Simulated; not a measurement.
Start from VSe2 in the CdI2 type structure (space group P-3m1, No. 164; a = 3.408 Å, c = 6.121 Å; ferromagnetic; layered, stacked along the Cartesian z axis).

Computed with r2SCAN+rVV10 (PAW; 500 eV plane waves; no SOC).

For the base:

- Volume per atom: 20.52 Å³

It is then changed as follows: the moments start antiparallel in the pattern ↑↓ in a 6-atom cell (cell doubled with q = (0, 1/2, 1/2) in the reciprocal basis of the base), and the cell is relaxed again.

Starting cell:

```
CELL_PARAMETERS angstrom
     -3.40795     0.00000     0.00000
      0.00000    -5.90274     0.00000
      1.70397     2.95137     6.12077
ATOMIC_POSITIONS crystal
  V  0.00000 0.00000 0.00000
  V  0.50000 0.50000 0.00000
  Se 0.87490 0.20824 0.74981
  Se 0.37490 0.70824 0.74981
  Se 0.12510 0.79176 0.25019
  Se 0.62510 0.29176 0.25019
```

The run started spin-polarised and ended antiferromagnetic, with moments of ±1.14 μB on the two V atoms.

Problem. What happens to the volume per atom and energy relative to the base?

Solution. The volume per atom falls by 0.10 Å³ (20.52 Å³ → 20.42 Å³); the energy grows by 0.01 eV/atom (to 0.01 eV only: unlike meshes or grids).

Other magnetic orders, which the real material may have, were not ruled out. Stability against distortions was not tested.
